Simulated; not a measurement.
H2S on the (0001) surface of 4H silicon carbide (H on every top atom; a constructed slab, bottom: 1 H on 1 bottom sites), one in a cell of 33 Å², energies for each. Energies are against H2S(g), without zero-point or thermal terms; each row is named by its start.

Computed with PBE with D3(BJ) dispersion (plane waves to 420 eV, PAW).

Slab: 43 atoms, 10.8 Å thick at the start with caps and adatoms under the adsorbate (thin: gaps and levels are the slab's own); k 4x4x1, smearing 0.01 eV, dipole-corrected; 20 atoms held, the rest relaxed; each run with such symmetry as its start has; no spin, no spin-orbit, no U.

A negative adsorption energy means that the adsorbate is more stable on the surface than in its reference. Heights count from the host atoms within 0.3 Å of the top one.

```
starting site                       E_ads (eV)  height (Å)  nearest host atom (Å)                     bonded to  change of the vacuum step (eV)  lateral drift (Å)
----------------------------------  ----------  ----------  ---------------------  ----------------------------  ------------------------------  -----------------
top H                                    -0.16        2.78                 H 3.09  none within bonding distance                            0.73                1.3
hollow H-H-H over C at depth 2.1 Å       -0.16        2.80                 H 3.30  none within bonding distance                            0.60                0.1
hollow H-H-H over C at depth 7.2 Å       -0.17        2.72                 H 3.21  none within bonding distance                            0.33                0.2
bridge H-H (span 3.1 Å)                  -0.18        2.60                 H 2.94  none within bonding distance                            0.01                0.5
```
